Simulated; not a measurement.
Take AlAs in the zinc blende structure (space group F-43m, No. 216; a = 5.675 Å) as the base. Axes: x, y, z lie along the cube axes.

It is then changed as follows: tensor shear ε_xy = −1.81 % (engineering shear γ = -0.0362); the atoms relax in the strained cell.

Levels (PAW): PBEsol (420 eV, without spin-orbit coupling); r2SCAN (500 eV, spin-orbit coupling left out); HSE06 (420 eV, scalar-relativistic without spin-orbit coupling).

At the geometry relaxed with PBEsol, these levels gave the following band gaps, in shuffled order: (a) 1.85 eV, (b) 1.57 eV, (c) 1.11 eV.

**Question.** Match each gap to its level.

**Answer.** (a) HSE06; (b) r2SCAN; (c) PBEsol.

Single points use the geometry relaxed with PBEsol. HSE06 was sampled on its mesh, a few special points and the semilocal edge points, so its gap is an upper bound. Stability against distortions was not tested.
